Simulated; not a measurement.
Candidate structures of LiTaO3, relaxed level by level: LiTaO3 (P4/mbm, No. 127, 10 atoms in the cell; start mp-754345; a measured phase of this formula has another space group); LiTaO3 (Pnma, No. 62, 20 atoms in the cell; start mp-1105280; a measured phase of this formula has another space group); LiTaO3 (model structure, P4mm, No. 99, 5 atoms in the cell). Levels: LDA (plane waves, PAW), PBEsol (plane waves, PAW).

### Question
Which structure has the lowest energy at each level, and how far above it lie the others?

### Answer
Lowest: LDA, LiTaO3 (Pnma, No. 62, 20 atoms in the cell; start mp-1105280; a measured phase of this formula has another space group) (within 10 meV/atom of LiTaO3 (model structure, P4mm, No. 99, 5 atoms in the cell), too close to call); PBEsol, LiTaO3 (model structure, P4mm, No. 99, 5 atoms in the cell) (within 10 meV/atom of LiTaO3 (P4/mbm, No. 127, 10 atoms in the cell; start mp-754345; a measured phase of this formula has another space group), too close to call). Energies above the lowest of these candidates, meV/atom:

```tsv
structure	LDA	PBEsol
LiTaO3 (model structure, P4mm, No. 99, 5 atoms in the cell)	10	0
LiTaO3 (P4/mbm, No. 127, 10 atoms in the cell; start mp-754345; a measured phase of this formula has another space group)	17	9
LiTaO3 (Pnma, No. 62, 20 atoms in the cell; start mp-1105280; a measured phase of this formula has another space group)	0	16
```

The Pnma start relaxes to a much denser form in LDA than in PBEsol: its b axis is 8.04 Å against 8.55 Å, while a and c hardly differ. Its place in the two columns thus belongs to two unlike geometries.

Static-lattice energies; unlike cells have unlike k meshes, which leaves some meV/atom of uncertainty, and other structures than these can lie lower.

Note: the relaxation could not lower the start's symmetry, so the cell can be a saddle point above a distorted one.

A model structure was made by putting elements into a prototype or built by hand; it is no filed structure, need not be a known phase, and can be a saddle point held by its symmetry.

A start named mp-… is a Materials Project structure, which need not be a measured phase.
